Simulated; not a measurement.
SiC under load (space group F-43m), r2SCAN with spin-orbit coupling, rigid bands run with an electronic-structure code. Condition of this run: hydrostatic pressure of 5 GPa (compression positive) (the target of the relaxation). Band gap 1.70 eV, N_c = 1.43e19 cm⁻³ and N_v = 1.40e20 cm⁻³ at 300 K, conductivity masses of 0.294 mₑ (electrons) and 0.683 mₑ (holes). Take k_BT = 0.02585 eV.

### Question
Find the intrinsic carrier density and the intrinsic Fermi level.

### Answer
n_i = √(N_c N_v) exp(−E_g/2k_BT) = 4.47e19 × exp(−32.88) = 2.4e5 cm⁻³. The level lies (k_BT/2) ln(N_v/N_c) = 29 meV from mid-gap (positive towards the conduction band). Each 0.1 eV added to the gap lowers n_i by a factor of 6.9.

### Question
A film of it is 3 nm thick. Estimate the confinement energies in an infinite well.

### Answer
ħ²π²/(2m t²) = 0.376 eV·nm²/(m/mₑ × t²) gives 142 meV for electrons and 61.2 meV for holes, so the gap would widen to about 1.90 eV. Finite barriers and nonparabolic bands lower this, and with several valleys or bands the heaviest mass along the normal sets the lowest level, not this average.

### Question
What built-in voltage has an abrupt junction with N_A = 1e16 and N_D = 1e17 cm⁻³, all dopants ionised?

### Answer
V_bi = E_g/e − (k_BT/e) ln(N_c N_v/(N_A N_D)) = 1.70 − 0.02585 × 14.51 = 1.32 V, for the computed gap.

Rigid bands with the computed gap; masses take one relaxation time for all states. Geometry: cell and atoms relaxed with PBEsol.
